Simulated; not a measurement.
System: AlCl₃ (C2/m, No. 12). Method: r²SCAN0 (plane waves, PAW).

Input file:

Input:
```yaml
crystal:
  lattice:
    - [2.957, -5.117, 0.0]
    - [2.957, 5.117, 0.0]
    - [-1.925331, 0.0, 5.83875]
  atoms:
    - { symbol: Cl, position: [0.06951, 0.42689, 0.7752] }
    - { symbol: Cl, position: [0.57311, 0.93049, 0.2248] }
    - { symbol: Cl, position: [0.93049, 0.57311, 0.2248] }
    - { symbol: Cl, position: [0.42689, 0.06951, 0.7752] }
    - { symbol: Cl, position: [0.2147, 0.2147, 0.2263] }
    - { symbol: Cl, position: [0.7853, 0.7853, 0.7737] }
    - { symbol: Al, position: [0.8338, 0.1662, 0.0] }
    - { symbol: Al, position: [0.1662, 0.8338, 0.0] }
basis:
  ecutwfc: 520
  ecutrho_ratio: 4
  xc_grid: 3
kpoints:
  mp_grid: { grid: [4, 4, 4] }
hamiltonian:
  xc: r2scan0
  dispersion: none
  pseudopotentials: { paw: { folder: ./paw }, kind: paw }
scf:
  occupations: { method: fermi_dirac, width: 0.01 }
  convergence: { dr2_threshold: 0.0000000008 }
output:
  forces: true
  stress: true
  eigenvalues: true
```

### Question
How many irreducible k-points, plane waves at Γ does the program set up, and what pressure does the run end with?

### Answer
24 irreducible k-points, 4729 plane waves at Γ; P = 0.49 GPa, so the cell is compressed on average and its volume would grow at this level.

Output (set-up and result lines):

```
WARN output.stress: scf.exx.energy_threshold = 1e-6 eV is looser than the 8e-8 eV advised for a stress under a hybrid functional (1e-8 eV for each atom of the …
Crystal: 8 atoms, lattice volume = 176.692 Å³
Basis set: ecut = 520 eV, 4729 PW (Γ), exchange–correlation on 135×135×144 points (27 copies of the dense FFT grid, shifted against one another)
Bands: 32, of which v1, the nominal top of the filled ones, is band 24 counted from 1 (23 counted from 0)
Symmetry: 4 space group operations
Space group: C2/m (ITA 12), of the structure as read, at distance tolerance 5.6e-5 Å
k-points: 24 of 64
Initial density: superposition of atomic densities (chi_scale 0.1, normalization cell, long waves kept (reshape's long-wave potential 0.08 eV rms))
Functional: x = r2scan, c = r2scan; τ floored in thin density (d = 2e-4 eV/Å³), warm-up for x = 0.75 r2scan + 0.25 exact, c = r2scan; τ floored in thin density (d = 2e-4 eV/Å³)
SCF iter   1: F=—  HF=-7596.181157 eV  |F-HF|=—  |Δ(HF+E_count)|=         —  Δρ=3.07e-2  dr2=2.02e0  dr2_τ=1.33e-1
SCF iter   2: F=—  HF=-7596.132246 eV  |F-HF|=—  |Δ(HF+E_count)|=   4.89e-2  Δρ=1.39e-2  dr2=2.77e-1  dr2_τ=1.81e-2
  ...
Crystal: 8 atoms, lattice volume = 176.692 Å³
Initial density: handed on by an earlier stage of this run
Functional: x = 0.75 r2scan + 0.25 exact, c = r2scan; τ floored in thin density (d = 2e-4 eV/Å³)
Crystal: 8 atoms, lattice volume = 176.692 Å³
SCF iter   3: F=—  HF=-7594.920053 eV  |F-HF|=—  |Δ(HF+E_count)|=   4.63e-8  Δρ=7.84e-7  dr2=9.24e-10  dr2_τ=2.41e-10
SCF iter   4: F=-7594.920053 eV  HF=-7594.920053 eV  |F-HF|=4.64e-11  |Δ(HF+E_count)|=  1.89e-10  Δρ=1.98e-7  dr2=1.54e-10  dr2_τ=5.13e-12
SCF 3 converged in 4 iterations: F = -7594.920053 eV  dr2 = 1.54e-10
Free energy (F): -7594.920053 eV
Internal energy: -7594.920053 eV  (E = F + TS)
E sigma→0 (E₀):  -7594.920053 eV
Fermi energy:    4.485915 eV
--- Forces (eV/Å), atoms counted from 1 ---
  atom   1  Cl    -0.01127765     0.02560474     0.02631970
  atom   2  Cl     0.01127765     0.02560474    -0.02631970
  atom   3  Cl     0.01127765    -0.02560474    -0.02631970
  atom   4  Cl    -0.01127765    -0.02560474     0.02631970
  atom   5  Cl    -0.00474701     0.00000000     0.00736485
  atom   6  Cl     0.00474701     0.00000000    -0.00736485
  atom   7  Al     0.00000000     0.05240750     0.00000000
  atom   8  Al     0.00000000    -0.05240750     0.00000000
--- Stress (GPa, compression-positive) ---
        0.390668       0.000000       0.043585
        0.000000       0.477574       0.000000
        0.043586       0.000000       0.611252
  P = ⅓ Tr σ = 0.4932 GPa (4.932 kbar)
```

The PAW data were made under PBE.

Note: cell and atoms aren't relaxed at this level (largest force component 0.05 eV/Å, pressure 0.5 GPa).

Computing time: roughly 9 core-minutes.
